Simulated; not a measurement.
A periodic model of amorphous germanium selenide (Ge48Se96):

```xyz
144
Lattice="15.9544 -0.5683 0.1636 -0.5683 16.0768 0.7411 0.1636 0.7411 16.6854" Properties=species:S:1:pos:R:3 pbc="T T T"
Ge    15.7479     3.1443     7.1705
Ge     0.6096     8.3939     2.3759
Ge     9.5740    13.8870     4.7881
Ge     2.8169     4.1439     7.3197
Ge     9.8829     6.5116    13.1796
Ge     5.6032    11.9383     9.9224
Ge    11.4943    14.9149     1.5778
Ge     3.8748    12.9424     7.4199
Ge     2.7551     3.2289    10.5447
Ge    15.2798     5.3370    14.1362
Ge     9.4747     7.3814     9.7978
Ge     4.4053     9.4329    15.2764
Ge    12.2465     3.4780    15.2602
Ge     7.3404     4.9570     2.3629
Ge    13.2993    10.0486    16.5776
Ge     5.4611     1.4708    14.5254
Ge     3.2464    16.1432     6.6175
Ge     8.2362    15.4641    10.3872
Ge    13.8351     6.0057     0.7942
Ge    13.2640     1.0719     9.1929
Ge     5.7633     3.3814     5.3362
Ge    12.4448    15.7170     4.7463
Ge     2.5315     4.6183    14.2811
Ge     0.5353    10.8822     5.5725
Ge     7.5963    14.9606     2.0742
Ge     3.7357     2.2872     0.1626
Ge    14.0007    13.7920    10.8102
Ge     2.2416    16.0236     3.6257
Ge     9.5809     5.2365    16.0642
Ge    15.4475    12.1688    14.9931
Ge    10.7188     0.9083     6.4784
Ge     3.1863     9.5389     8.4273
Ge    10.2085     8.2661     6.6638
Ge    15.3851    10.7143     9.0716
Ge     6.8872     8.6971    13.4176
Ge    12.5105    11.4317    13.6663
Ge    15.1035     4.8311     3.9855
Ge     2.6097    12.4340    15.7262
Ge     9.1914     4.3877     6.5081
Ge     7.9066    12.3312    12.4310
Ge     7.4600     2.2274    11.3758
Ge     7.1688    11.4825     3.1201
Ge     7.5670    15.2868    14.6024
Ge    13.6807     8.3238     5.8015
Ge    14.2290     0.1058    12.5122
Ge     0.4987    12.8159     2.7513
Ge     7.1760     8.4799     3.8354
Ge     2.0928     6.4594    10.9880
Se    12.2764    14.4609    12.3589
Se    12.2832     7.6819     1.5066
Se     1.5945    14.8262     1.6926
Se     6.5513     3.2295    13.3592
Se     3.7728     5.1297    12.2334
Se     9.2522    13.2274    10.7060
Se     4.2894    15.2098     4.6364
Se    15.8160     2.6798     4.7961
Se     3.0379     2.0179    14.7464
Se     5.3936    10.1049     3.9736
Se     8.4688     3.9896    10.2847
Se     6.9186     9.1513    15.6968
Se    13.8160     9.3387    14.3786
Se    13.2986    11.6470    10.1559
Se     7.8814     8.4407     6.1555
Se    10.7227    15.6988     9.2867
Se    13.2897     5.9603     4.9903
Se     1.9013    12.6410     4.8893
Se    14.5806    10.9619     0.7904
Se     2.7584    14.8888     8.5472
Se     8.6062    13.1058    14.6081
Se     7.2791     5.3287    16.6848
Se    13.2477     6.0599    15.2255
Se    11.8349     0.2577    15.2202
Se     8.9177     0.5635    15.7026
Se     0.1167    14.2943    11.8868
Se     0.2716     3.7718    14.5751
Se     1.1923    10.8560    14.7226
Se     5.1406    15.2600    14.6379
Se     5.8791     0.8232    10.1734
Se    13.6262    13.8244     2.1127
Se    14.3198    15.5681     9.1598
Se     0.3234     4.7804    10.8820
Se     7.5701     6.5294    12.5545
Se    10.5669     9.3874     8.6851
Se    11.7717    13.5700     5.6345
Se    10.8400     3.1656     0.7028
Se     6.2892    12.9209     1.4710
Se     9.5259     5.6832     3.1392
Se     0.5982     0.5068    11.6701
Se     2.6319     2.2716     2.2134
Se     6.9526     5.1825     6.3728
Se     4.6658     8.9151    12.7719
Se    15.1121     9.3495     3.8554
Se    11.5433     9.0489     4.8775
Se    10.0343     4.1189    13.9053
Se    10.2201     7.4685    15.3710
Se    14.4099     8.5000     9.7982
Se    11.6447     0.6418     2.2913
Se     2.5185    11.6669     1.6012
Se     6.2508    13.4774     8.2873
Se     8.6596     9.6921     2.3975
Se     8.4852    10.0154    12.0572
Se     5.5627    12.6487    12.2030
Se     1.6219     0.4153     4.9294
Se    10.6490     6.0215     7.5819
Se    12.9094     1.4376     5.5632
Se     9.2129     0.5600    12.0459
Se     5.8062     1.1003     0.1721
Se     5.4713     1.5359     6.8128
Se     0.9883     5.7415     7.3877
Se     3.8139     5.3514    16.1706
Se     4.8804    11.9414    15.4298
Se     1.4695     9.0482     6.7971
Se     6.4710     9.7369     9.4663
Se     6.6439     2.8163     3.1818
Se     3.5364     7.2440     9.1947
Se     5.3219     9.7547     7.3630
Se     5.8257     6.7464     2.8628
Se     8.5813    15.8644     5.7570
Se    14.0672     7.1670     7.8953
Se     3.6491     4.4812     5.1082
Se    14.5165    15.5052     3.5527
Se    11.3303     7.2919    11.5086
Se     3.0934    11.6561     9.6779
Se     1.3504     7.3009    14.2689
Se     1.2612     6.5083     3.6473
Se    14.1245     3.9708     1.9621
Se    14.4606     5.5552    11.9213
Se     2.7689     9.3717     2.1988
Se    13.3885     2.0532    11.3863
Se     4.4661     4.2388     9.0445
Se    14.3512    10.8293     6.7670
Se    10.1963    10.5532    14.3695
Se    14.2983     0.1752    14.8698
Se    11.5109    11.6576    16.1126
Se     9.7280    13.3958     2.3187
Se     1.4326    14.4352    15.3300
Se     3.8850     1.1538    11.3748
Se     0.0026     8.6294    16.8595
Se     7.8268    12.3549     5.2749
Se     9.5341     2.4950     7.9476
Se     1.4530     2.1632     7.8455
Se    10.1842     3.8068     4.3804
Se     1.3228     8.3851    12.1819
Se    13.5187     3.2514     8.1186
```

The numbers are results of PBE, scalar-relativistic without spin-orbit coupling, PAW (unnamed code default set, large-core Se) (plane waves to 420 eV), not measurements.

A CHGNet melt-quench gave the starting glass, which DFT then relaxed. The hot cell started wider than the set density and was brought back towards it in steps. It is the lowest in DFT energy of 8 quenches. It is a model cell: composition and starting density were chosen by hand, and all elements were melted together. No dispersion term was used. Its density started from a set value of 4.31 and ended at 4.31 g/cm³. Cooling (nominally 36 K/ps over its main leg) ran many orders faster than in experiment, which tends to leave more defects and strain. One small periodic cell is one sample of the glass; other quenches scatter about these values. The volume was held where the preparation left it and the shape relaxed, at a PBE pressure of 1.1 GPa. Stress components on the final sampling reach 1.1 GPa.

Neighbours within Ge-Ge 2.85 Å, Ge-Se 2.94 Å, Se-Se 2.76 Å count as bonded.

Q: Give the coordination numbers, mean bond lengths and angles.

A: 
| Property | Value |
|---|---|
| Mean coordination of Ge | 3.83 (10 with 3, 36 with 4, 2 with 5) |
| Mean coordination of Se | 2.15 (1 with 1, 80 with 2, 15 with 3) |
| Mean Ge-Se bond | 2.455 Å (spread 0.106 Å, 184 counted) |
| Mean Se-Se bond | 2.388 Å (spread 0.045 Å, 11 counted) |
| Bond angle at Ge | mean 106.9°, spread 13.2° |
| Bond angle at Se | mean 96.5°, spread 13.9° |

Q: List the pairs of like atoms that count as bonded by the rules above.

A: Se72-Se133 (2.49 Å), Se74-Se88 (2.35 Å), Se78-Se137 (2.35 Å), Se79-Se121 (2.39 Å), Se81-Se127 (2.42 Å), Se87-Se142 (2.34 Å), Se96-Se119 (2.35 Å), Se98-Se128 (2.38 Å), Se113-Se116 (2.40 Å), Se124-Se143 (2.35 Å), Se132-Se134 (2.45 Å).
